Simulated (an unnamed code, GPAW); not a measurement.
An unnamed-code input for a self-consistent single point of HfCuSi2 (P4/nmm, 8 atoms in the cell) (DFT, PBEsol, plane waves, PAW files made with PBE):

Unnamed-code input:
```yaml
# HfCuSi2
crystal:
  lattice:
    - [3.661380, 0.000000, 0.000000]
    - [0.000000, 3.661380, 0.000000]
    - [0.000000, 0.000000, 8.963530]
  atoms:
    - { symbol: Hf, position: [0.000000, 0.500000, 0.265850] }
    - { symbol: Hf, position: [0.500000, 0.000000, 0.734150] }
    - { symbol: Si, position: [0.500000, 0.500000, 0.500000] }
    - { symbol: Si, position: [0.000000, 0.000000, 0.500000] }
    - { symbol: Si, position: [0.500000, 0.000000, 0.170180] }
    - { symbol: Si, position: [0.000000, 0.500000, 0.829820] }
    - { symbol: Cu, position: [0.000000, 0.000000, 0.000000] }
    - { symbol: Cu, position: [0.500000, 0.500000, 0.000000] }
basis:
  ecutwfc: 420.0 eV
kpoints:
  mp_grid: { grid: [8, 8, 3] }
hamiltonian:
  xc: pbesol
  pseudopotentials: { paw: { folder: ./paw }, kind: paw }
scf:
  occupations: { method: fermi_dirac, width: 0.136 eV }
output:
  forces: true
  eigenvalues: true
  stress: true
```

Problem. Translate this input to GPAW.

Solution. One input that does it (others would too):

```python
from ase import Atoms
from ase.units import GPa
from gpaw import GPAW

atoms = Atoms(['Hf', 'Hf', 'Si', 'Si', 'Si', 'Si', 'Cu', 'Cu'],
              cell=[[3.661380, 0.000000, 0.000000],
                    [0.000000, 3.661380, 0.000000],
                    [0.000000, 0.000000, 8.963530]],
              scaled_positions=[[0.000000, 0.500000, 0.265850],
                                [0.500000, 0.000000, 0.734150],
                                [0.500000, 0.500000, 0.500000],
                                [0.000000, 0.000000, 0.500000],
                                [0.500000, 0.000000, 0.170180],
                                [0.000000, 0.500000, 0.829820],
                                [0.000000, 0.000000, 0.000000],
                                [0.500000, 0.500000, 0.000000]],
              pbc=True)

calc = GPAW(mode={'name': 'pw', 'ecut': 850},
            xc='PBEsol',
            kpts={'size': (8, 8, 3), 'gamma': True},
            occupations={'name': 'fermi-dirac', 'width': 0.136},
            nbands=-12,
            symmetry={'symmorphic': False, 'tolerance': 0.0005},
            maxiter=100)

atoms.calc = calc

energy = atoms.get_potential_energy()
print('Energy (eV):', round(energy, 6))
forces = atoms.get_forces()
print('Forces (eV/Ang):')
print(forces.round(5))
stress = atoms.get_stress()
print('Stress (GPa, Voigt):', (stress / GPa).round(4))
```

Basis settings and potentials, where a program has them, do not carry over. This input uses DFT PBEsol, plane waves, GPAW PAW datasets PBEsol (made by gpaw-setup).

The starting cell comes from a database of computed structures (which also holds hypothetical and non-ambient phases and stackings), without a prior relaxation at this level.
